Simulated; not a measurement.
OH on the 1x1 (100) surface of rock-salt TiC (cut with top plane C + Ti), one in a 2x2 cell, energies for each (37.6 Å²). Energies are against H2O(g) − ½ H2(g), without zero-point or thermal terms; each row is named by its start.

Host crystal: rock-salt TiC, a metal or without a clear band gap (PBE).

Calculation: PBE (plane waves to 420 eV, PAW).

Slab: 34 atoms, 6.6 Å thick at the start under the adsorbate (thin: gaps and levels are the slab's own); k 5x5x1, smearing 0.1 eV, dipole-corrected; 16 atoms held, the rest relaxed; each run with such symmetry as its start has, so that a symmetric start such as the hollow can stay on a saddle point; spin-polarised from the two top sites only (no spin where the moment is –), no spin-orbit, no U, no dispersion correction.

A negative adsorption energy means that the adsorbate is more stable on the surface than in its reference. Starts that drift may end in the same place. Heights count from the host atoms within 0.3 Å of the top one.

| starting site | E_ads (eV) | height (Å) | nearest host atom (Å) | bonded to | Δ work function (eV) | lateral drift (Å) | moment (μB) |
|---|---|---|---|---|---|---|---|
| top C | 0.79 | 1.43 | C 1.53 | C + 2 Ti | -1.20 | 0.8 | 0.0 |
| top Ti | 0.57 | 2.05 | Ti 1.85 | Ti | 0.49 | 0.0 | 0.0 |
| hollow C-C-Ti-Ti | 0.76 | 1.68 | Ti 2.19 | 2 Ti | 0.33 | 0.0 | – |
| bridge C-Ti (span 2.2 Å) | 0.57 | 2.05 | Ti 1.85 | Ti | 0.57 | 1.1 | – |
